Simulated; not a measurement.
The reference is HfC in the rock salt structure (space group Fm-3m, No. 225; relaxed with 0.1 eV smearing).

```
CELL_PARAMETERS angstrom
      0.00000     2.30353     2.30353
      2.30353     0.00000     2.30353
      2.30353     2.30353     0.00000
ATOMIC_POSITIONS crystal
  Hf 0.00000 0.00000 0.00000
  C  0.50000 0.50000 0.50000
```

Cartesian axes are those of the cell as printed.

Level of theory: PBEsol, no spin-orbit coupling.

Before the change:

The shortest interatomic distance is 2.304 Å.

Now apply this change: uniaxial strain ε_zz = −3.00 %, all other strain components held at zero; the atoms relax in the strained cell.

Problem. What does the calculation give for the energy relative to the base after the change?

Solution. The energy rises by 21 meV/atom.

Problem. What does the calculation give for the stress after the change?

Solution. The stress (xx, yy, zz, yz, xz, xy; compression positive) comes out as (3.3, 3.3, 18.9, 0.0, 0.0, 0.0) GPa.

No phonon test of stability was made. The final runs are not spin-polarised.
